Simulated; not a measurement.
## Several settings converged on ZrO2 (Fm-3m, 3 atoms in the cell)

```
ZrO2
1.0
    0.00000     2.55773     2.55773
    2.55773     0.00000     2.55773
    2.55773     2.55773     0.00000
Zr O
1 2
Direct
  0.00000   0.00000   0.00000
  0.25000   0.25000   0.25000
  0.75000   0.75000   0.75000
```

Base method: PBE, PAW files (plane waves).

Base settings: basis.ecutwfc = 420 eV; kpoints.mp_grid.grid = 8 8 8; hamiltonian.xc = pbe; hamiltonian.pseudopotentials = {kind: paw} (the program's default PAW files); scf.occupations.method = fermi_dirac; scf.occupations.width = 0.01 eV.

The count of work is k-points × plane waves × bands × iterations; it is no time. Core times come from one kind of shared machine, to one figure; runs under 30 s give none.

**The force threshold of a relaxation**

On ZrO2 (I4mm, 3 atoms in the cell): one atom moved by 0.15 angstrom.

In this ladder: relax = atoms.

The mesh stays at the base's, so the ladder's end is converged at best in this setting alone.

Only quantities that move along the ladder and can be compared are tabulated.

```tsv
relax.f_tol	largest force left (eV/Å)	relaxation steps
0.2 eV/Å	0.0148	3
0.1 eV/Å	0.0147	4
0.05 eV/Å	0.0147	4
0.03 eV/Å	0.0147	4
0.02 eV/Å	0.0147	4
0.01 eV/Å	0.0002	5
0.005 eV/Å	0.0002	5
0.002 eV/Å	0.0002	6
0.001 eV/Å	0.0002	6
```

Coarsest relax.f_tol that holds the largest force left within 0.01 eV/Å of the last step, with all finer ones: 0.01 eV/Å; the step before is off by 0.015 eV/Å.

**The size of a vacancy's supercell**

On ZrO₂ (Fm-3m, 6 atoms in the cell), and larger cells.

Steps: 2 x 1 x 1 supercell, one Zr atom taken out, nothing relaxed; 2 x 2 x 1 supercell, one Zr atom taken out, nothing relaxed; and so on, with the mesh thinned in proportion. The cells are neutral and no starting moments were set. A missing Zr atom leaves holes on the oxygen atoms, which can carry a moment, so a lower magnetic state is not ruled out.

Only quantities that move along the ladder and can be compared are tabulated.

```csv
atoms,energy of the cell with the vacancy less the whole one (holds the removed atom on the program's zero: only its change counts) (eV),count of work / last,core time / last (rough)
6,4200.162,0.048,–
12,4200.211,0.18,–
24,4200.312,0.18,–
36,4200.401,0.84,0.6
54,4200.514,1.6,1
81,4200.607,1.0,1
```

Smallest size that holds the energy of the cell with the vacancy less the whole one (holds the removed atom on the program's zero: only its change counts) within 0.05 eV: not settled: the last two steps still differ by 0.093 eV, over half the tolerance, so the ladder does not show it.

On the base run: the starting cell has typed, rounded lattice constants, without a prior relaxation at this level. Its lattice was rescaled by up to half a per cent.

Keys are those of the program.
